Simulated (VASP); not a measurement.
# GaN: band gap against strain

GaN (wurtzite, P6_3mc, 11.359 Å³/atom and stress up to 0.25 GPa in the relaxed cell, c along z) under an equal strain ε along x and y, with z held. PBEsol in VASP (plane waves, PAW), 600 eV, 12×12×6 Γ-centred mesh, Gaussian smearing 0.05 eV; ions are relaxed, or left where forces stay under 0.02 eV/Å, within the symmetry of each cell. Gaps are the smallest on the run's k-mesh, which can miss an edge that lies off it, without spin-orbit coupling; in all rows the valence edge lies at Γ and the conduction edge at Γ.

Here s stands for strain and Eg for gap.

```
strain (%)  gap (eV)
----------  --------
0.00           1.906
0.50           1.856
1.00           1.784
1.50           1.705
3.00               ?
```

Fit Eg against s with a straight line, and predict the withheld value at s = 3.00.

Means: s 0.75000, Eg 1.8128. About the means, the sum of products is -0.16875 and the sum of squares of s is 1.2500; the slope is their ratio. Least squares gives Eg = 1.9140 - 0.13500·s. Residuals (row less fit): -0.0080, 0.0095, 0.0050, -0.0065; standard error 0.0105 (degrees of freedom: 2). Over these rows the gap moves by -13.5 ± 0.9 eV per unit strain. This is an average over a bend: the gap falls more slowly in the first step than in the later ones, as expected where in-plane tension lifts the N p state along c above the in-plane p states at the valence edge. A straight line through the bend comes out too shallow for larger strains. At the withheld row, Eg = 1.9140 - 0.13500 × 3.0 = 1.5090 eV. The calculation gives 1.472 eV, 0.0370 eV below the prediction (8.5 % of the range of Eg with this row included). The row lies outside the fitted rows, so this is an extrapolation. From the scatter of the fitted rows alone, a prediction at this place has a standard error of 0.0242 eV, so the miss is 1.5 times that.

A polynomial of degree 2 through the 6 other runs of the series gives 1.456 there. Rows are the converged runs of the series near zero and its far end, less any whose ions stayed unrelaxed beside relaxed ones; series whose fitted rows scatter by over a few per cent of the range aren't shown in this form. Most that stay on the fit to the last digits aren't either.
